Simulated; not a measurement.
# Al2CdS4, response to strain

Take Al$_{2}$CdS$_{4}$ (space group I-4, No. 82; a = 5.521 Å, c = 10.154 Å) as the base.

Strains are applied to the cell and any free atomic positions relax.

Method: PBEsol, PAW, 420 eV (spin-orbit coupling left out).

Notes on the quantities. pressure: mean of the normal stresses, compression positive. gap character: band edges as found on a Γ-centred 9 × 9 × 9 mesh, so the k-points named are mesh points.

| change | electron mass | volume per atom | gap character | pressure |
|---|---|---|---|---|
| base | 0.36 mₑ along c, 0.23 mₑ across (at Γ) | 22.11 Å³ | indirect, k = (0.222, -0.222, 1/3) in the run's primitive reciprocal basis → Γ | 0.0 kbar |
| isotropic strain −2.25 % | 2.6 mₑ along c, 0.23 mₑ across (at Γ) | 20.65 Å³ | direct at Γ | 32.0 kbar |
| isotropic strain −1.50 % | 0.63 mₑ along c, 0.23 mₑ across (at Γ) | 21.13 Å³ | direct at Γ | 20.2 kbar |
| isotropic strain −0.75 % | (withheld) | 21.62 Å³ | indirect, k = (0.111, 1/3, -1/3) in the run's primitive reciprocal basis → Γ | (withheld) |

Question: Fill in the withheld entries from the trend.

Answer: 
- isotropic strain −0.75 %, electron mass: 0.44 mₑ along c, 0.23 mₑ across (at Γ)
- isotropic strain −0.75 %, pressure: 9.5 kbar

Effective masses come from finite differences of ±0.01 Å⁻¹. Whether these cells are dynamically stable was not tested.
